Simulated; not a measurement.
## Response to strain in GaSb

Take GaSb in the zinc blende structure (space group F-43m, No. 216) as the base.

```
GaSb
1.0
    0.00000     3.10675     3.10675
    3.10675     0.00000     3.10675
    3.10675     3.10675     0.00000
Sb Ga
1 1
Direct
  0.75000   0.75000   0.75000
  0.00000   0.00000   0.00000
```

Cartesian axes are those of the cell as printed.

Strains are applied to the cell and any free atomic positions relax; under biaxial strain the out-of-plane vector relaxes too.

The values are results of plane-wave PAW DFT at the PBE level (unnamed code 420 eV), no spin-orbit coupling, not measurements.

Notes on the quantities. energy relative to the base: free energy F; pressure: mean of the normal stresses, compression positive.

| case | shortest interatomic distance | energy relative to the base | space group | pressure |
|---|---|---|---|---|
| base | 2.691 Å | 0 meV/atom | F-43m (No. 216) | 0.0 GPa |
| biaxial strain −1.63 %, plane normal [110], relaxed out of plane | 2.660 Å | +5.1 meV/atom | Imm2 (No. 44) | 1.1 GPa |
| isotropic strain −1.61 % | 2.647 Å | +10 meV/atom | F-43m (No. 216) | 2.5 GPa |
| isotropic strain −1.59 % | 2.648 Å | +10 meV/atom | F-43m (No. 216) | 2.4 GPa |
| isotropic strain +1.16 % | 2.722 Å | +4.8 meV/atom | F-43m (No. 216) | -1.4 GPa |

Stability against distortions was not tested. All final runs are without spin polarisation.
